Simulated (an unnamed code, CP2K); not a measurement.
A CP2K input for a self-consistent single point of Li₅NCl₂ (R-3m, 8 atoms in the cell) (DFT LDA (Pade form), GPW, DZVP-MOLOPT-SR-GTH basis, GTH-PADE potentials (GTH_POTENTIALS)):

```
&GLOBAL
  PROJECT bulk
  RUN_TYPE ENERGY_FORCE
  PRINT_LEVEL LOW
&END GLOBAL
&FORCE_EVAL
  METHOD Quickstep
  STRESS_TENSOR ANALYTICAL
  &DFT
    BASIS_SET_FILE_NAME BASIS_MOLOPT
    POTENTIAL_FILE_NAME GTH_POTENTIALS
    &QS
      METHOD GPW
      EPS_DEFAULT 1E-10
    &END QS
    &MGRID
      CUTOFF 400
      REL_CUTOFF 50
      NGRIDS 5
    &END MGRID
    &SCF
      SCF_GUESS ATOMIC
      EPS_SCF 1E-6
      MAX_SCF 100
      ADDED_MOS 7
      &DIAGONALIZATION
        ALGORITHM STANDARD
      &END DIAGONALIZATION
      &MIXING
        METHOD BROYDEN_MIXING
        ALPHA 0.2
        NBUFFER 10
        BETA 1.5
      &END MIXING
    &END SCF
    &KPOINTS
      SCHEME MONKHORST-PACK 7 7 7
    &END KPOINTS
    &XC
      &XC_FUNCTIONAL PADE
      &END XC_FUNCTIONAL
    &END XC
    &PRINT
      &MO
        EIGENVALUES T
        OCCUPATION_NUMBERS T
        NDIGITS 8
        FILENAME mo
        &EACH
          QS_SCF 0
        &END EACH
        ADD_LAST NUMERIC
      &END MO
      &MULLIKEN OFF
      &END MULLIKEN
    &END PRINT
  &END DFT
  &SUBSYS
    &CELL
      A 9.71102000 0.00000000 0.00000000
      B 9.03803000 3.55217000 0.00000000
      C 9.03803000 1.71233300 3.11220700
      PERIODIC XYZ
    &END CELL
    &COORD
      Li      13.89354000     2.63225150     1.55610350
      Li      25.92340054     4.91141278     2.90347128
      Li       1.86367946     0.35309022     0.20873572
      Li      18.73905101     3.55027553     2.09881016
      Li       9.04802899     1.71422747     1.01339684
      N        0.00000000     0.00000000     0.00000000
      Cl       6.06377996     1.14883564     0.67915515
      Cl      21.72330004     4.11566736     2.43305185
    &END COORD
    &KIND Li
      BASIS_SET DZVP-MOLOPT-SR-GTH
      POTENTIAL GTH-PADE-q3
    &END KIND
    &KIND N
      BASIS_SET DZVP-MOLOPT-SR-GTH
      POTENTIAL GTH-PADE-q5
    &END KIND
    &KIND Cl
      BASIS_SET DZVP-MOLOPT-SR-GTH
      POTENTIAL GTH-PADE-q7
    &END KIND
  &END SUBSYS
  &PRINT
    &FORCES ON
    &END FORCES
    &STRESS_TENSOR ON
    &END STRESS_TENSOR
  &END PRINT
&END FORCE_EVAL
```

Task: Give the unnamed-code input for the same structure, mesh, smearing and functional.

Result: One input that does it (others would too):

Unnamed-code input:
```yaml
# Li5NCl2
crystal:
  lattice:
    - [1.80768000, 1.04366500, 9.48403700]
    - [-1.80768000, 1.04366500, 9.48403700]
    - [0.00000000, -2.08732900, 9.48403700]
  atoms:
    - { symbol: Li, position: [0.50000000, 0.50000000, 0.50000000] }
    - { symbol: Li, position: [0.93293000, 0.93293000, 0.93293000] }
    - { symbol: Li, position: [0.06707000, 0.06707000, 0.06707000] }
    - { symbol: Li, position: [0.67438000, 0.67438000, 0.67438000] }
    - { symbol: Li, position: [0.32562000, 0.32562000, 0.32562000] }
    - { symbol: N, position: [0.00000000, 0.00000000, 0.00000000] }
    - { symbol: Cl, position: [0.21822300, 0.21822300, 0.21822300] }
    - { symbol: Cl, position: [0.78177700, 0.78177700, 0.78177700] }
basis:
  ecutwfc: 30.9 Ry
kpoints:
  mp_grid: { grid: [7, 7, 7] }
hamiltonian:
  xc: lda
  pseudopotentials: { paw: { folder: ./paw }, kind: paw }
scf:
  occupations: { method: fixed }
output:
  forces: true
  eigenvalues: true
  stress: true
```

Basis, cutoffs, solver keys and any potentials are the target program's own. This input uses DFT, LDA (PW92), plane waves, PAW files made with PBE. LDA parametrisations can differ slightly between programs.

The starting cell comes from a database of computed structures (which also holds hypothetical and non-ambient phases and stackings), without a prior relaxation at this level.
